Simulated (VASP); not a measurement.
# InAs: stress against strain

InAs (zinc blende, F-43m, 28.479 Å³/atom and stress up to 0.05 GPa in the relaxed cell, cube axes along x, y and z) under a strain ε along a cube axis (axis z), the other axes held. r2SCAN in VASP (plane waves, PAW), 480 eV, 10×10×10 Γ-centred mesh, Gaussian smearing 0.05 eV; ions are relaxed, or left where forces stay under 0.02 eV/Å, within the symmetry of each cell. Stress is positive for a compressed cell.

Here s stands for strain and y for stress zz.

| strain (%) | stress zz (GPa) |
|---|---|
| -3.00 | ? |
| -1.50 | 1.31 |
| -1.00 | 0.89 |
| -0.50 | 0.46 |
| 0.00 | 0.05 |
| 0.50 | -0.36 |
| 1.00 | -0.76 |
| 1.50 | -1.16 |

The 7 complete rows are fitted with a straight line, y against s. Means: s 0, y 0.061. About the means, the sum of products is -5.7650 and the sum of squares of s is 7.0000; the slope is their ratio. Least squares gives y = 0.061 - 0.8236·s. Residuals (row less fit): 0.014, 0.005, -0.013, -0.011, -0.009, 0.003, 0.014; standard error 0.013 (degrees of freedom: 5). The slope gives the elastic constant C11 = 82.4 ± 0.5 GPa (± standard error of the fit, which holds the terms cut off).

Task: Estimate the missing y (s = -3.00); what did the run itself give?

Result: y = 0.061 - 0.8236 × (-3.0) = 2.532 GPa. The calculation gives 2.62 GPa, 0.088 GPa above the prediction (2.3 % of the range of y in the table). The row lies outside the fitted rows, so this is an extrapolation. From the scatter of the fitted rows alone, a prediction at this place has a standard error of 0.020 GPa, so the miss is 4.4 times that.

A polynomial of degree 2 through the 12 other runs of the series gives 2.64 there, so most of the miss is curvature that the fit leaves out. This level leaves no gap over 0.05 eV at strain 0.50, 1.00, 1.50 %. Rows are the converged runs of the series near zero and its far end, less any whose ions stayed unrelaxed beside relaxed ones; series whose fitted rows scatter by over a few per cent of the range, as at a crossing or softening among them, aren't shown in this form. Most that stay on the fit to the last digits aren't either.
